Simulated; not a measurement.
Take BAs in the zinc blende structure (space group F-43m, No. 216; a = 4.768 Å) as the base.

Now apply this change: the cell is scaled by 0.9794 in all directions, atoms relaxed at fixed cell.

Levels (PAW): PBEsol (420 eV, without spin-orbit coupling); HSE06+SOC (420 eV, with spin-orbit coupling).

The geometry is relaxed with PBEsol.

* **PBEsol valence-band top at Γ**: 0.00, 0.00, 0.00 eV
* **PBEsol band gap**: 1.02 eV

Question: How does going to HSE06+SOC change the valence-band top at Γ and band gap?

Answer: The valence-band top at Γ (three highest Kramers pairs, from the VBM) goes from 0.00, 0.00, 0.00 eV to 0.00, 0.00, -0.23 eV; the band gap goes up by 0.67 eV, from 1.02 eV to 1.69 eV. The threefold valence maximum splits by Δso ≈ 0.23 eV.

Single points use the geometry relaxed with PBEsol. HSE06 was sampled on its mesh, a few special points and the semilocal edge points, so its gap is an upper bound. The spin-orbit shifts are approximate. The cells carry an imposed strain or load. No phonon test of stability was made.
